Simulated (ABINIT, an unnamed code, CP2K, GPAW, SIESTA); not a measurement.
# Code comparison for CsAu (Pm-3m, 2 atoms in the cell)

Band-structure calculation.

```
CsAu
1.0
    4.18306     0.00000     0.00000
    0.00000     4.18306     0.00000
    0.00000     0.00000     4.18306
Cs Au
1 1
Direct
  0.00000   0.00000   0.00000
  0.50000   0.50000   0.50000
```

Shared settings, as the unnamed code writes them: kpoints.mp_grid.grid = 6 6 6; scf.occupations.method = fermi_dirac; scf.occupations.width = 0.0037 Ry. Potentials and cutoffs stand in the table.

```
code                                                                                                                            model  gap along the path (eV)  smallest direct gap (eV)       cutoff
------  -----------------------------------------------------------------------------------------------------------------------------  -----------------------  ------------------------  -----------
CP2K                                                       PBEsol, GPW, DZVP-MOLOPT-SR-GTH basis, GTH-PBE potentials (GTH_POTENTIALS)                     0.68                      1.23  grid 500 Ry
unnamed                                                                                       PBEsol, default PAW files made with PBE                     0.81                      1.37      30.9 Ry
GPAW                                                                            PBEsol, GPAW PAW datasets PBEsol (made by gpaw-setup)                     0.74                      1.31       600 eV
SIESTA  GGA PBEsol, numerical atomic orbitals TZP, PseudoDojo PBEsol standard norm-conserving potentials (rewritten from UPF to PSML)                     0.62                      1.61  grid 350 Ry
ABINIT                                                 PBEsol, norm-conserving pseudopotentials (PseudoDojo nc-sr-04 PBEsol standard)                     0.82                      1.39      1034 eV
```

On the unnamed code's run: spin-orbit coupling is off.

The spread over the programs that give each value: gap along the path within 0.20 eV; smallest direct gap within 0.38 eV.

CP2K and SIESTA use small atom-centred bases, whose incompleteness enters pressures, forces and empty levels differently from a plane-wave cutoff.

In the gap along the path, SIESTA stands apart from the plane-wave programs.

The starting cell comes from a database of computed structures (which also holds hypothetical and non-ambient phases and stackings), without a prior relaxation at this level. Its lattice was rescaled by a random factor within 2.5 % of one.

Left out of this page: Quantum ESPRESSO and Elk (not drawn, or without a comparable value); FLEUR (with a known weakness of the program).

Keys are those of the unnamed code.
